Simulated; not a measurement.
**MoTe2, response to strain**

Consider MoTe2 (space group P6_3/mmc, No. 194; a = 3.434 Å, c = 13.329 Å; layered, stacked along the Cartesian z axis).

Strains are applied to the cell and any free atomic positions relax.

All numbers come from Kohn–Sham DFT with the PBEsol-D3(BJ) functional, run with PAW and 420 eV plane waves, spin-orbit coupling left out.

Notes on the quantities. energy relative to the base: free energy F.

```
case                      energy relative to the base  band gap  shortest interatomic distance
------------------------  ---------------------------  --------  -----------------------------
base                                       0 meV/atom   0.33 eV                        2.688 Å
isotropic strain +0.60 %                +1.4 meV/atom   0.40 eV                        2.694 Å
isotropic strain +1.20 %                +5.6 meV/atom   0.46 eV                        2.699 Å
isotropic strain +1.80 %                 +12 meV/atom   0.52 eV                        2.704 Å
isotropic strain +2.40 %                 +21 meV/atom   0.56 eV                        2.709 Å
isotropic strain +3.00 %                          ___       ___                        2.714 Å
```

Task: Some entries are withheld; estimate them.

Result: 
- isotropic strain +3.00 %, energy relative to the base: +32 meV/atom
- isotropic strain +3.00 %, band gap: 0.58 eV

With Te present, leaving out spin-orbit coupling can change the band edges. Stability against distortions was not tested.
